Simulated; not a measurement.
Starting structure for C on the (100) surface of germanium (p(2x2) alternately buckled dimers; a constructed slab, bottom: dihydride, held), one in a cell of 66 Å², started at the site 'bridge Ge-Ge (span 4.1 Å)'.

```xyz
41
Lattice="8.1459 0.0000 0.0000 0.0000 8.1459 0.0000 0.0000 0.0000 30.5000" Properties=species:S:1:pos:R:3 pbc="T T T"
Ge     2.0365     0.0000    10.6178
Ge     6.1094     0.0000    10.6178
Ge     2.0365     4.0729    10.6178
Ge     6.1094     4.0729    10.6178
Ge     2.0365     2.0365    12.0578
Ge     6.1094     2.0365    12.0578
Ge     2.0365     6.1094    12.0578
Ge     6.1094     6.1094    12.0578
Ge    -0.0164     2.0385    13.4840
Ge     4.0894     2.0344    13.4840
Ge    -0.0164     6.1074    13.4840
Ge     4.0894     6.1115    13.4840
Ge    -0.0696     0.0000    14.9154
Ge     4.0857     0.0000    14.9220
Ge    -0.0127     4.0729    14.9220
Ge     4.1425     4.0729    14.9154
Ge     1.9986     0.0000    16.2559
Ge     6.0767     0.0000    16.4488
Ge     2.0744     4.0729    16.2559
Ge     6.1421     4.0729    16.4488
Ge     2.0365     2.0365    17.6672
Ge     6.1094     2.0365    17.9256
Ge     2.0365     6.1094    17.6672
Ge     6.1094     6.1094    17.9256
Ge     0.0882     1.9041    19.2789
Ge     3.9847     2.1688    19.2789
Ge     0.0882     6.2417    19.2789
Ge     3.9847     5.9771    19.2789
Ge     0.6398     0.0000    20.9146
Ge     3.0562     0.0000    20.0425
Ge     1.0167     4.0729    20.0425
Ge     3.4331     4.0729    20.9146
H      3.2426     0.0000     9.6127
H      0.8304     0.0000     9.6127
H      7.3155     0.0000     9.6127
H      4.9033     0.0000     9.6127
H      3.2426     4.0729     9.6127
H      0.8304     4.0729     9.6127
H      7.3155     4.0729     9.6127
H      4.9033     4.0729     9.6127
C      0.8283     2.0365    21.6946
```

The numbers are results of PBE (plane waves to 420 eV, PAW), not measurements.

Model: 41-atom slab, 11.3 Å thick at the start with caps and adatoms under the adsorbate (thin: gaps and levels are the slab's own), 3x3x1 mesh, Fermi-Dirac 0.01 eV, dipole correction, 24 atoms held, the rest relaxed; no symmetry held; spin-polarised, no spin-orbit, no U, no dispersion correction. Held atoms (counted from 1): 1, 2, 3, 4, 5, 6, 7, 8, 9, 10, 11, 12, 13, 14, 15, 16, 33, 34, 35, 36, 37, 38, 39, 40.

Q: Which atoms move most when this structure relaxes, how far, and what energy is gained?

A: the energy falls by 2.12 eV; the adsorbate broke or entered a bond of the host. The run ends with a moment of 0.0 μB a cell. At the end it is bonded to 3 Ge. In PBE it is, or lies within 0.03 eV of, the lowest of the starts that converged. Moves over a fifth of the largest (Å, atoms counted from 1):

```
atom     Δx    Δy     Δz
----  -----  ----  -----
C41   -0.15  0.27  -0.98
Ge31   0.04  0.06   0.95
Ge29   0.27  0.38   0.32
Ge32   0.28  0.19   0.12
Ge25  -0.04  0.01  -0.33
Ge27  -0.03  0.06   0.22
Ge30   0.12  0.20   0.01
Ge26   0.05  0.21   0.07
```

Path of the relaxation:

```json
[
 {"step": "1", "E − E_final (eV)": "2.123", "largest force component (eV/Å)": "1.724"},
 {"step": "3", "E − E_final (eV)": "1.070", "largest force component (eV/Å)": "1.281"},
 {"step": "5", "E − E_final (eV)": "0.349", "largest force component (eV/Å)": "2.075"},
 {"step": "7", "E − E_final (eV)": "0.066", "largest force component (eV/Å)": "0.574"},
 {"step": "9", "E − E_final (eV)": "0.015", "largest force component (eV/Å)": "0.110"},
 {"step": "11", "E − E_final (eV)": "0.003", "largest force component (eV/Å)": "0.054"},
 {"step": "13", "E − E_final (eV)": "0.001", "largest force component (eV/Å)": "0.054"},
 {"step": "15", "E − E_final (eV)": "0.000", "largest force component (eV/Å)": "0.018"}
]
```
